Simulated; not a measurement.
Ti2AlN under a change: Al → B

Consider Ti2AlN (space group P6_3/mmc, No. 194; a = 2.964 Å, c = 13.534 Å; a cell from a computed database, its experimental status unchecked).

It is then changed as follows: B takes the place of Al on all its sites; the structure is relaxed again.

Level of theory: PBEsol, PAW, cutoff 420 eV, no spin-orbit coupling. Settings: 18×18×5 k-points, 0.05 eV Fermi–Dirac smearing, for the changed cell.

```json
[
 {"quantity": "volume per atom", "base": "12.87 Å³", "changed": "10.48 Å³", "shift": "-2.396 Å³"},
 {"quantity": "density", "base": "4.41 g/cm³", "changed": "4.78 g/cm³", "shift": "+0.37 g/cm³"},
 {"quantity": "lattice parameter a", "base": "2.964 Å", "changed": "2.949 Å", "shift": "-0.015 Å"},
 {"quantity": "c/a ratio", "base": "4.566", "changed": "3.772", "shift": "-0.794"},
 {"quantity": "space group", "base": "P6_3/mmc (No. 194)", "changed": "P6_3/mmc (No. 194)", "shift": "–"},
 {"quantity": "band gap", "base": "zero", "changed": "zero", "shift": "–"}
]
```

Stability against distortions was not tested. As relaxed here, Ti2BN is a hypothetical phase, not in the database extracts checked. The final runs are not spin-polarised. Ti2BN changed shape or symmetry markedly on relaxing and may have left the parent's structure type.
